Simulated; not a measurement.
CdS under load (space group P6_3mc), PBEsol with spin-orbit coupling, rigid bands. Condition of this run: biaxial stress xx = yy = 2 GPa (compression positive) (the target of the relaxation). Band gap 1.03 eV, N_c = 1.15e18 cm⁻³ and N_v = 3.45e19 cm⁻³ at 300 K, conductivity masses along z (a = (4.04, 0.00, 0.00) Å; b = (-2.02, 3.50, 0.00) Å; c = (0.00, 0.00, 6.84) Å) of 0.121 mₑ (electrons) and 1.62 mₑ (holes). Take k_BT = 0.02585 eV.

Task: What built-in voltage has an abrupt junction with N_A = 1e16 and N_D = 1e17 cm⁻³, all dopants ionised?

Result: V_bi = E_g/e − (k_BT/e) ln(N_c N_v/(N_A N_D)) = 1.03 − 0.02585 × 10.59 = 0.76 V, for the computed gap.

Task: What thermal injection velocity √(2k_BT/πm) limits a ballistic channel along the direction named?

Result: 1.55e7 cm/s for electrons and 4.23e6 cm/s for holes, a ratio of √(m_h/m_e) = 3.66, for dilute carriers.

Task: Find the intrinsic carrier density and the intrinsic Fermi level.

Result: n_i = √(N_c N_v) exp(−E_g/2k_BT) = 6.30e18 × exp(−19.92) = 1.4e10 cm⁻³. The level lies (k_BT/2) ln(N_v/N_c) = 44 meV from mid-gap (positive towards the conduction band). Each 0.1 eV added to the gap lowers n_i by a factor of 6.9.

Rigid bands with the computed gap; masses take one relaxation time for all states. PBEsol strongly underestimates the gap of CdS, so the real built-in voltage is much higher and the real intrinsic density lower by many orders of magnitude.
